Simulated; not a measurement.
# Mg2Ge, response to strain

Start from Mg2Ge in the anti-fluorite structure (space group Fm-3m, No. 225; a = 6.421 Å). Axes: x, y, z lie along the cube axes.

Strains are applied to the cell and any free atomic positions relax; under biaxial strain the out-of-plane vector relaxes too.

Method: PBE, no spin-orbit coupling.

Notes on the quantities. energy relative to the base: free energy F.

| biaxial strain, plane normal [001], relaxed out of plane (%) | energy relative to the base (meV/atom) |
|---|---|
| -2 | 6.9 |
| -1.5 | ? |
| -1 | 1.7 |
| -0.5 | 0.4 |
| 0 | 0.0 |

### Question
Fit ΔE = Aε² + Bε³ (ε in %) to the rows shown and predict the withheld row.

### Answer
Least squares on the printed values gives A = 1.66 and B = -0.032 meV/atom (largest residual 0.0 meV/atom); this predicts 3.8 meV/atom, and the run gives 3.8 meV/atom, in agreement.

No phonon test of stability was made.
